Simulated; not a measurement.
Start of a relaxation of rock-salt CaO (1 1 1) on 4H silicon carbide (0 0 1) (film strained to the substrate, faces as cut), prepared with a machine-learned potential:

```xyz
88
Lattice="6.1882 0.0000 -0.0075 3.0941 5.3591 0.0084 1.2495 -1.2655 32.5274" Properties=species:S:1:pos:R:3 pbc="T T T"
Si     7.7620     2.6735     3.7066
Si     4.6882     2.6611     3.6636
Si     6.2039    -0.0060     3.6953
Si     3.0774     0.0054     3.6675
Si     7.7497     2.6797     8.7525
Si     4.6579     2.6766     8.7553
Si     6.2006    -0.0029     8.7511
Si     3.1092    -0.0029     8.7532
Si     1.5597     0.8906     6.2280
Si     4.6504     0.8917     6.2116
Si     3.1180     3.5675     6.2250
Si     6.2015     3.5750     6.2169
Si     2.9666     2.1175     1.1818
Si     6.7429     1.5076     1.2050
Si     4.1815     4.4045     1.1833
Si     7.8055     4.3718     1.2560
C      7.7530     2.6773     5.5787
C      4.6628     2.6764     5.5595
C      6.2025    -0.0021     5.5691
C      3.0988     0.0029     5.5626
C      7.7515     2.6740    10.6465
C      4.6613     2.6728    10.6495
C      6.2045    -0.0093    10.6455
C      3.1118    -0.0102    10.6471
C      1.5601     0.8921     8.1231
C      4.6545     0.8918     8.1099
C      3.1103     3.5714     8.1218
C      6.2024     3.5726     8.1144
C      3.1374     1.7911     3.0546
C      6.2388     1.7689     3.0263
C      4.6471     4.4359     3.0455
C      7.7147     4.4774     3.0929
Si     7.7695     2.6484    13.8220
Si     4.6705     2.6490    13.8122
Si     6.2131    -0.0299    13.8476
Si     3.1184    -0.0149    13.8306
Si     7.7777     2.6400    18.7675
Si     4.9225     2.6576    18.9386
Si     6.0867    -0.2355    19.0211
Si     3.0846    -0.0282    18.7951
Si     1.5538     0.8419    16.4210
Si     4.6827     0.8553    16.3994
Si     3.1637     3.5039    16.3781
Si     6.2387     3.5390    16.2636
Si     3.1128     1.7768    11.2844
Si     6.2081     1.7753    11.2914
Si     4.6591     4.4567    11.3032
Si     7.7534     4.4565    11.3024
C      7.7993     2.6173    15.7105
C      4.6851     2.6204    15.6968
C      6.2156    -0.0551    15.7499
C      3.1216    -0.0033    15.7232
C      7.4726     3.1898    20.5317
C      6.0140     3.0133    20.6677
C      5.3411    -1.0899    20.6602
C      2.7753     0.1066    20.6820
C      7.6544     0.7992    18.3582
C      4.7086     0.8620    18.3415
C      9.4398     3.4385    18.2815
C      6.2736     3.5546    18.0922
C      3.1227     1.7637    13.1748
C      6.2199     1.7541    13.1868
C      4.6646     4.4465    13.1993
C      7.7600     4.4444    13.1992
Ca     6.8811     0.7788    22.9254
Ca     6.8753     4.2232    22.9768
Ca     3.7252     2.5559    22.9908
Ca     8.9365     4.2875    25.6746
Ca     5.8228     2.4747    25.6757
Ca     2.7513     0.6847    25.6673
Ca     7.8987     2.4683    28.4136
Ca     4.8100     0.6686    28.4143
Ca     4.8235     4.2669    28.4349
Ca     6.8405     0.6981    31.2028
Ca     3.7992    -1.1023    31.2519
Ca     3.7905     2.4541    31.0754
O      8.9915     4.4545    21.8726
O      5.6061     2.4257    21.8025
O      2.8670     0.7295    21.7652
O      7.8929     2.4908    24.3175
O      4.8001     0.7060    24.3304
O      4.8036     4.2844    24.3286
O      6.8747     0.6901    27.0584
O      6.8738     4.2568    27.0681
O      3.7750     2.4771    27.0715
O      8.9347     4.2647    29.8118
O      5.8552     2.4558    29.8090
O      2.7411     0.6739    29.8086
```

Method: PBE (plane waves to 420 eV, PAW). Scalar-relativistic, without spin–orbit coupling; the runs are not spin-polarised. Its k-point mesh 4×4×1, Fermi–Dirac width 0.05 eV.

Held fixed: cell quantities a, b, gamma; free forces relaxed under 0.04 eV/Å.

Problem. What does it relax into, and how much energy is released?

Solution. The energy falls by 4.083 eV, and the end has space group P1.

```xyz
88
Lattice="6.1881 -0.0001 -0.0377 3.0938 5.3587 -0.0827 1.0909 -1.7270 32.6089" Properties=species:S:1:pos:R:3 pbc="T T T"
Si     7.8361     2.3477     3.5810
Si     4.7710     2.3482     3.5780
Si     6.3099    -0.3314     3.6946
Si     3.1984    -0.2746     3.6169
Si     7.8769     2.4235     8.6547
Si     4.7878     2.4233     8.6730
Si     6.3321    -0.2597     8.6962
Si     3.2384    -0.2573     8.7190
Si     1.6770     0.6072     6.1984
Si     4.7679     0.6066     6.1691
Si     3.2244     3.2717     6.1381
Si     6.3153     3.2929     6.1044
Si     3.1433     1.9986     1.0315
Si     6.3232     0.9082     1.0542
Si     4.4915     4.1209     1.1118
Si     8.0430     4.1526     1.1821
C      7.8537     2.3733     5.4830
C      4.7727     2.3748     5.4881
C      6.3172    -0.2994     5.5687
C      3.2135    -0.2735     5.5312
C      7.8881     2.4471    10.5508
C      4.7998     2.4477    10.5696
C      6.3435    -0.2350    10.5929
C      3.2502    -0.2356    10.6141
C      1.6888     0.6292     8.0949
C      4.7801     0.6291     8.0701
C      3.2351     3.3017     8.0420
C      6.3279     3.3120     8.0130
C      3.2017     1.5146     2.9274
C      6.3053     1.4047     2.9444
C      4.7598     4.1373     2.9951
C      7.8336     4.1465     3.0334
Si     7.9178     2.4804    13.7154
Si     4.8100     2.4829    13.7380
Si     6.3592    -0.1961    13.7782
Si     3.2728    -0.1856    13.7700
Si     7.9011     2.5169    18.7364
Si     4.9166     2.6216    18.7945
Si     6.3802    -0.1282    18.9197
Si     3.2936    -0.1711    18.8436
Si     1.7424     0.7186    16.3186
Si     4.8251     0.7418    16.3261
Si     3.2829     3.4044    16.3025
Si     6.3857     3.4191    16.1833
Si     3.2544     1.5619    11.2186
Si     6.3475     1.5582    11.2114
Si     4.7990     4.2407    11.1898
Si     7.8961     4.2396    11.1691
C      7.9319     2.4992    15.6092
C      4.8215     2.5099    15.6351
C      6.3667    -0.1730    15.6907
C      3.2874    -0.1565    15.6579
C      7.2584     2.7183    20.4873
C      5.7055     3.0416    20.5425
C      4.4179    -1.3913    21.1871
C      3.1659    -0.6700    20.8110
C      7.9421     0.7256    18.1958
C      4.8277     0.7894    18.2783
C      9.4792     3.4200    18.2138
C      6.4171     3.4535    18.0240
C      3.2671     1.5862    13.1130
C      6.3588     1.5814    13.1181
C      4.8100     4.2661    13.0957
C      7.9083     4.2624    13.0712
Ca     6.5696     0.7040    21.8655
Ca     6.2521     4.0469    23.3365
Ca     3.2667     2.2480    22.9923
Ca     8.4297     4.0829    25.6474
Ca     5.2445     2.1665    25.7536
Ca     2.0843     0.5301    25.7808
Ca     7.3155     2.3015    28.4631
Ca     4.2242     0.4583    28.4798
Ca     4.2515     4.0754    28.4466
Ca     6.2938     0.5350    31.2798
Ca     3.2177    -1.2650    31.3183
Ca     3.2398     2.2965    31.0850
O      8.3697     4.2663    22.0670
O      5.1474     2.5906    21.7627
O      2.5899     0.1941    21.7482
O      7.4045     2.3197    24.4620
O      4.0558     0.4941    24.6755
O      4.3056     3.8986    24.5990
O      6.2894     0.4814    27.2696
O      6.2920     4.0368    27.3071
O      3.1868     2.2696    27.3436
O      8.3676     4.0792    29.9995
O      5.2834     2.2978    30.0344
O      2.1705     0.5136    30.0793
```
